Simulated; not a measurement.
zinc blende CdTe, (111) cell, on its own PBE lattice.

```xyz
6
Lattice="4.6810 0.0000 0.0000 -2.3405 4.0539 0.0000 0.0000 0.0000 11.4662" Properties=species:S:1:pos:R:3 pbc="T T T"
Cd     0.0000     0.0000     0.0000
Te     0.0000     0.0000     2.8665
Cd     0.0000     2.7026     3.8221
Te     0.0000     2.7026     6.6886
Cd     2.3405     1.3513     7.6441
Te     2.3405     1.3513    10.5107
```

Methods: PBE (plane waves to 420 eV, PAW); r2SCAN (plane waves to 500 eV, PAW); PBE with spin-orbit coupling (plane waves to 420 eV, PAW); HSE06 (plane waves to 420 eV, PAW); HSE06 with spin-orbit coupling (plane waves to 420 eV, PAW). Geometries and values that name no level are of the first. Values not marked SOC have no spin–orbit coupling. Its k-point mesh 9×9×3, Fermi–Dirac width 0.01 eV. HSE06 ran on meshes of its own (6×6×2); its edges and gaps are taken over the mesh and over extra points off it, mostly where PBE has its edges.

All levels ran on one geometry.

| level | mesh | gap (eV) | valence edge over the mean potential (eV) | conduction edge (eV) |
|---|---|---|---|---|
| PBE | 9×9×3 | 0.58 | -0.18 | 0.40 |
| r2SCAN | 9×9×3 | 1.07 | -0.44 | 0.64 |
| HSE06 | 6×6×2 | … | … | … |
| PBE+SOC | 9×9×3 | 0.32 | 0.09 | 0.40 |
| HSE06+SOC | 6×6×2 | … | … | … |

Problem. What belongs in the gaps?

Solution. 
- HSE06, gap (eV): 1.42
- HSE06, valence edge over the mean potential (eV): -0.66
- HSE06, conduction edge (eV): 0.75
- HSE06+SOC, gap (eV): 1.12
- HSE06+SOC, valence edge over the mean potential (eV): -0.36
- HSE06+SOC, conduction edge (eV): 0.75
